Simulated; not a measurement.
```
CELL_PARAMETERS angstrom
      3.05767     0.00000     0.00000
     -1.52883     2.64802     0.00000
      0.00000     0.00000    19.98595
ATOMIC_POSITIONS crystal
  Li 0.00000 0.00000 0.00003
  Li 0.66667 0.33333 0.12500
  Li 0.33333 0.66667 0.24997
  Li 0.66667 0.33333 0.37500
  Li 0.33333 0.66667 0.50003
  Li 0.66667 0.33333 0.62500
  Li 0.00000 0.00000 0.74997
  Li 0.66667 0.33333 0.87500
```

The numbers are results of PBE (plane waves to 420 eV, PAW), not measurements. Spin–orbit coupling is left out. Its k-point mesh 27×27×6, Fermi–Dirac width 0.1 eV.

Q: Which polytype is this, and how does it compare with the cubic form?

A: Li 8H (hchhhchh), stacking ACBCBCAC, hexagonality 75 %, space group P6_3/mmc (a stacking that need not occur in nature); 0 meV/atom against 3C, layer spacing over a = 0.8170 (ideal 0.8165).
